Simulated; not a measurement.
CdSe in the wurtzite type, held in plane at the (0001) lattices named and relaxed along the normal. Left out are strains over 5 % and unequal in-plane strains.

Values marked by level come from PBE (plane waves to 420 eV, PAW); r2SCAN (plane waves to 500 eV, PAW); PBE with spin-orbit coupling (plane waves to 420 eV, PAW); HSE06 (plane waves to 420 eV, PAW); HSE06 with spin-orbit coupling (plane waves to 420 eV, PAW). Geometries and values that name no level are of the first. Values not marked SOC have no spin–orbit coupling; PBE gaps are too small against experiment. HSE06 ran on meshes of its own (6×6×3); its edges and gaps are taken over the mesh and over extra points off it, mostly where PBE has its edges.

```json
[
 {"in-plane lattice of": "CdS", "in-plane strain (%)": "-4.260", "strain along the normal (%)": "3.60"},
 {"in-plane lattice of": "CdS +3 %", "in-plane strain (%)": "-1.380", "strain along the normal (%)": "1.17"},
 {"in-plane lattice of": "CdSe +1 %", "in-plane strain (%)": "1.000", "strain along the normal (%)": "withheld"},
 {"in-plane lattice of": "CdSe +2 %", "in-plane strain (%)": "2.000", "strain along the normal (%)": "-1.70"},
 {"in-plane lattice of": "CdSe +3 %", "in-plane strain (%)": "3.000", "strain along the normal (%)": "-2.48"}
]
```

Problem. Fit y = a + b x to the rows shown by least squares, with x the second column and y the third, and predict the withheld row.

Solution. The fit gives a = 0.013 and b = -0.841, with a root-mean-square miss of 0.022 on the rows shown. At x = 1.000 it predicts -0.83; the run gives -0.83, a miss of 0.00.
